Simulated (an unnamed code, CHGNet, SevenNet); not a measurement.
**Antifluorite Na₂Te: properties by level of theory**

Reference values: formation enthalpy -1.156 ± 0.09 eV/atom (measured, 298 K, copied from a table, unchecked, not corrected to a static lattice; as tabulated in Wang et al. (2021), doi:10.1038/s41598-021-94550-5).

```json
[
 {"level (code)": "CHGNet 0.3.0 (CHGNet)", "equilibrium lattice constant a (Å)": "?", "enthalpy of formation (eV/atom)": "-1.035"},
 {"level (code)": "CHGNet-r²SCAN (CHGNet)", "equilibrium lattice constant a (Å)": "?", "enthalpy of formation (eV/atom)": "-1.131"},
 {"level (code)": "SevenNet-0 (SevenNet)", "equilibrium lattice constant a (Å)": "7.350", "enthalpy of formation (eV/atom)": "-0.953"},
 {"level (code)": "r²SCAN (unnamed code)", "equilibrium lattice constant a (Å)": "?", "enthalpy of formation (eV/atom)": "-1.128"},
 {"level (code)": "HSE06 (unnamed code)", "equilibrium lattice constant a (Å)": "7.287", "enthalpy of formation (eV/atom)": "-1.063"},
 {"level (code)": "PBE0 (unnamed code)", "equilibrium lattice constant a (Å)": "7.287", "enthalpy of formation (eV/atom)": "-1.081"}
]
```

**Question.** Fill in the missing entries.

**Answer.** 
- CHGNet 0.3.0 (CHGNet), equilibrium lattice constant a (Å): 7.355
- CHGNet-r²SCAN (CHGNet), equilibrium lattice constant a (Å): 7.310
- r²SCAN (unnamed code), equilibrium lattice constant a (Å): 7.279

Machine-learned potentials (CHGNet 0.3.0, CHGNet-r²SCAN, SevenNet-0) are trained on DFT data, which may include these solids.

Caveats: trigonal tellurium, which serves as a reference, relaxed to a cell well above its measured volume (r²SCAN and HSE06 alike); the energies of CHGNet 0.3.0 hold corrections fitted to measured formation enthalpies (CHGNet 0.3.0). The unnamed code's density-functional and Hartree–Fock values are scalar-relativistic unless marked +SOC, with PAW data made under PBE.

The computed numbers hold no vibrational or temperature effects.
